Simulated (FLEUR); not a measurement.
Short convergence ladders for a (001) slab of TaS2 (cut from a parent of space group no. 164; 3 atoms in the cell)

```yaml
crystal:
  lattice:
    - [3.39301, 0.00000, 0.00000]
    - [-1.69650, 2.93843, 0.00000]
    - [0.00000, 0.00000, 17.04032]
  atoms:
    - { symbol: Ta, position: [0.00000, 0.00000, 0.50000] }
    - { symbol: S, position: [0.66667, 0.33333, 0.41079] }
    - { symbol: S, position: [0.33333, 0.66667, 0.58921] }
```

Base method: FLEUR with PBEsol, all-electron FLAPW (FLEUR, film geometry), scalar-relativistic valence.

Base settings: Kmax = 3.9 1/bohr; GmaxXC = 15.6 1/bohr; xcFunctional = PBEs; jspins = 1; l_soc = F; mode = hist; fermiSmearingEnergy = 0.00367493 Htr; mesh (inpgen div1-3) = 5 5 1; inpgen gamma flag = false; Gmax = 15.6 1/bohr.

Core times come from one kind of shared machine, to one figure; runs under 30 s give none.

**The basis cutoff**

Moved along: Gmax, GmaxXC.

The mesh stays at the base's, so the ladder's end is converged at best in this setting alone.

Only quantities that move along the ladder and can be compared are tabulated.

| Kmax | free energy less the last step's (meV/atom) | largest difference of a force vector from the last step's (eV/Å) | core time / last (rough) |
|---|---|---|---|
| 2.76 1/bohr | 875.58 | 0.086 | 0.6 |
| 3.02 1/bohr | 312.30 | 0.090 | 0.2 |
| 3.26 1/bohr | 130.69 | 0.002 | 0.4 |
| 3.6 1/bohr | 40.61 | 0.008 | 0.7 |
| 3.9 1/bohr | 14.27 | 0.003 | 0.6 |
| 4.27 1/bohr | 3.35 | 0.003 | 1 |
| 4.78 1/bohr | 0.00 | 0.000 | 1 |

Coarsest Kmax that holds the free energy within 5 meV/atom: not settled: the last two steps still differ by 3.4 meV/atom, over half the tolerance, so the ladder does not show it.

Coarsest Kmax that holds the forces within 0.01 eV/Å of the last step, with all finer ones: 3.26 1/bohr, at about 0.4 of the last step's time; the step before is off by 0.090 eV/Å.

**The setting dTilda**

The mesh stays at the base's, so the ladder's end is converged at best in this setting alone.

Only quantities that move along the ladder and can be compared are tabulated.

```tsv
dTilda	free energy less the last step's (meV/atom)	largest difference of a force vector from the last step's (eV/Å)	core time / last (rough)
11.97 bohr	44.75	0.118	0.4
12.97 bohr	5.42	0.012	0.4
13.97 bohr	3.29	0.013	0.5
14.97 bohr	2.11	0.008	0.6
16.97 bohr	0.00	0.000	1
```

State of the free energy at the end of the ladder: still drifting one way, by 3.3 meV/atom over the last two steps, so the last step is no safe reference.

On the base run: the starting cell comes from a database of computed structures (which also holds hypothetical and non-ambient phases and stackings), without a prior relaxation at this level. The slab is cut from that crystal, and its faces are unrelaxed. Its lattice was rescaled by up to half a per cent. Spin polarisation is off; with an odd number of electrons in the cell that forces a metal, and a magnetic state may lie lower. Values depend on the basis (sphere radii, cutoffs, local orbitals), which need not be converged.
